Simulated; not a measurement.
Levels about the gap of amorphous In$_{24}$O$_{39}$Al$_{2}$ (65 atoms in a cell of 907 Å³, 6.29 g/cm³; zone centre alone, so wide bands show as single levels with stretches between that a denser mesh fills), at the geometry that PBE relaxed, where it gives 0.8 GPa on a denser mesh. The participation number counts the atoms over which a state spreads; weights are charges in smoothed Voronoi cells. The levels come from a single point, so bond lengths are those of that geometry. Method of the levels: r2SCAN, scalar-relativistic without spin-orbit coupling. Sampling: the zone centre alone; Fermi-Dirac width 0.02 eV; no spin polarisation. At PBE the levels at the filled edge of the gap are localised (band-tail or defect states).

Preparation: random packing, a CHGNet melt and quench, and a DFT relaxation. O atoms were pushed apart under 1.9 Å during the dynamics, to hinder bonds among them. The hot cell started wider than the set density and was brought back towards it in steps. It is the lowest in DFT energy of 2 quenches. It is a model cell: composition and starting density were chosen by hand, and all elements were melted together. No dispersion term was used. Its density started from a set value of 6.29 and ended at 6.29 g/cm³. The simulated quench (nominally 330 K/ps over its main leg) is rapid and tends to freeze in more defects than a deposited or slowly cooled glass has. Values belong to this one cell and scatter from quench to quench. The volume was held where the preparation left it, at a PBE pressure of 0.8 GPa. Stress components on the final sampling reach 1.9 GPa.

```json
[
 {"E - E(highest filled), eV": "-0.32", "filling": "filled", "participation number": "18.3", "largest on": "O, 4 neighbours", "weight O": "0.94", "weight In": "0.05", "weight Al": "0.00"},
 {"E - E(highest filled), eV": "-0.29", "filling": "filled", "participation number": "18.0", "largest on": "O, 3 neighbours", "weight O": "0.95", "weight In": "0.05", "weight Al": "0.00"},
 {"E - E(highest filled), eV": "-0.22", "filling": "filled", "participation number": "12.1", "largest on": "O, 4 neighbours", "weight O": "0.95", "weight In": "0.05", "weight Al": "0.00"},
 {"E - E(highest filled), eV": "-0.18", "filling": "filled", "participation number": "11.7", "largest on": "O, 3 neighbours", "weight O": "0.94", "weight In": "0.06", "weight Al": "0.00"},
 {"E - E(highest filled), eV": "-0.17", "filling": "filled", "participation number": "15.4", "largest on": "O, 3 neighbours", "weight O": "0.94", "weight In": "0.06", "weight Al": "0.00"},
 {"E - E(highest filled), eV": "-0.03", "filling": "filled", "participation number": "3.8", "largest on": "O, 3 neighbours", "weight O": "0.96", "weight In": "0.04", "weight Al": "0.00"},
 {"E - E(highest filled), eV": "0.00", "filling": "filled", "participation number": "4.2", "largest on": "O, 3 neighbours", "weight O": "0.95", "weight In": "0.04", "weight Al": "0.00"},
 {"E - E(highest filled), eV": "0.89", "filling": "empty", "participation number": "59.4", "largest on": "In, 5 neighbours", "weight O": "0.53", "weight In": "0.46", "weight Al": "0.01"},
 {"E - E(highest filled), eV": "3.60", "filling": "empty", "participation number": "14.3", "largest on": "In, 5 neighbours", "weight O": "0.57", "weight In": "0.43", "weight Al": "0.00"},
 {"E - E(highest filled), eV": "3.81", "filling": "empty", "participation number": "27.8", "largest on": "In, 5 neighbours", "weight O": "0.59", "weight In": "0.41", "weight Al": "0.00"},
 {"E - E(highest filled), eV": "3.90", "filling": "empty", "participation number": "40.8", "largest on": "In, 5 neighbours", "weight O": "0.61", "weight In": "0.38", "weight Al": "0.00"},
 {"E - E(highest filled), eV": "4.06", "filling": "empty", "participation number": "29.0", "largest on": "In, 5 neighbours", "weight O": "0.59", "weight In": "0.41", "weight Al": "0.00"},
 {"E - E(highest filled), eV": "4.18", "filling": "empty", "participation number": "31.8", "largest on": "In, 6 neighbours", "weight O": "0.59", "weight In": "0.40", "weight Al": "0.01"},
 {"E - E(highest filled), eV": "4.33", "filling": "empty", "participation number": "36.5", "largest on": "In, 5 neighbours", "weight O": "0.60", "weight In": "0.39", "weight Al": "0.01"}
]
```

Most localised among these is the filled level at -0.03 eV, on a O atom, which has 3 neighbours (In 2.12 Å, In 2.20 Å, In 2.21 Å).
